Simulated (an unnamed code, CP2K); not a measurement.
A CP2K input for a self-consistent single point of a (001) slab of Al2Au (cut from a parent of space group no. 225; 6 atoms in the cell) (DFT PBE, GPW, DZVP-MOLOPT-SR-GTH basis, GTH-PBE potentials (GTH_POTENTIALS)):

```
&GLOBAL
  PROJECT run
  RUN_TYPE ENERGY_FORCE
  PRINT_LEVEL MEDIUM
&END GLOBAL
&FORCE_EVAL
  METHOD Quickstep
  STRESS_TENSOR ANALYTICAL
  &DFT
    BASIS_SET_FILE_NAME BASIS_MOLOPT
    POTENTIAL_FILE_NAME GTH_POTENTIALS
    &QS
      METHOD GPW
      EPS_DEFAULT 1E-10
    &END QS
    &MGRID
      CUTOFF 500
      REL_CUTOFF 60
      NGRIDS 5
    &END MGRID
    &SCF
      SCF_GUESS ATOMIC
      EPS_SCF 1E-6
      MAX_SCF 100
      ADDED_MOS 7
      &DIAGONALIZATION
        ALGORITHM STANDARD
      &END DIAGONALIZATION
      &MIXING
        METHOD BROYDEN_MIXING
        ALPHA 0.2
        NBUFFER 8
        BETA 1
      &END MIXING
      &SMEAR ON
        METHOD FERMI_DIRAC
        ELECTRONIC_TEMPERATURE [K] 1160.45
      &END SMEAR
    &END SCF
    &KPOINTS
      SCHEME MONKHORST-PACK 10 10 1
      GAMMA_CENTERED T
    &END KPOINTS
    &XC
      &XC_FUNCTIONAL PBE
      &END XC_FUNCTIONAL
    &END XC
    &PRINT
      &MO
        EIGENVALUES T
        OCCUPATION_NUMBERS T
        NDIGITS 8
        FILENAME mo
        &EACH
          QS_SCF 0
        &END EACH
        ADD_LAST NUMERIC
      &END MO
      &MULLIKEN ON
      &END MULLIKEN
    &END PRINT
  &END DFT
  &SUBSYS
    &CELL
      ABC 4.13772300 5.85162398 20.50350000
      ALPHA_BETA_GAMMA 90.00000000 90.00000000 135.00000000
      PERIODIC XYZ
    &END CELL
    &COORD
      SCALED
      Al       0.50000000     0.00000000     0.53661100
      Al       0.50000000     0.50000000     0.53661100
      Al       0.50000000     0.50000000     0.39017700
      Al       0.50000000     0.00000000     0.39017700
      Au       0.00000000     0.00000000     0.60982300
      Au       1.00000000     0.50000000     0.46339400
    &END COORD
    &KIND Al
      BASIS_SET DZVP-MOLOPT-SR-GTH-q3
      POTENTIAL GTH-PBE-q3
    &END KIND
    &KIND Au
      BASIS_SET DZVP-MOLOPT-SR-GTH-q11
      POTENTIAL GTH-PBE-q11
    &END KIND
  &END SUBSYS
  &PRINT
    &FORCES ON
    &END FORCES
    &STRESS_TENSOR ON
    &END STRESS_TENSOR
  &END PRINT
&END FORCE_EVAL
```

**Question.** Give the unnamed-code input for the same structure, mesh, smearing and functional.

**Answer.** One input that does it (others would too):

Unnamed-code input:
```yaml
crystal:
  lattice:
    - [4.137723, 0.000000, 0.000000]
    - [-4.137723, 4.137723, 0.000000]
    - [0.000000, 0.000000, 20.503500]
  atoms:
    - { symbol: Al, position_ang: [2.068862, 0.000000, 11.002404] }
    - { symbol: Al, position_ang: [0.000000, 2.068862, 11.002404] }
    - { symbol: Al, position_ang: [0.000000, 2.068862, 7.999994] }
    - { symbol: Al, position_ang: [2.068862, 0.000000, 7.999994] }
    - { symbol: Au, position_ang: [0.000000, 0.000000, 12.503506] }
    - { symbol: Au, position_ang: [2.068862, 2.068862, 9.501199] }
kpoints:
  mp_grid: { grid: [10, 10, 1] }
hamiltonian:
  xc: pbe
  pseudopotentials: { kind: paw }
scf:
  occupations: { method: fermi_dirac, width: 0.1 eV }
output:
  forces: true
  eigenvalues: true
  stress: true
```

Basis, cutoffs, solver keys and any potentials are the target program's own. This input uses DFT, PBE, plane waves, default PAW files.

The starting cell comes from a database of computed structures (which also holds hypothetical and non-ambient phases and stackings), without a prior relaxation at this level. The slab is cut from that crystal, and its faces are unrelaxed. Its lattice was rescaled in the plane by a random factor within 2.5 % of one. For this run, on top of that: lattice scaled in the plane by 0.98.
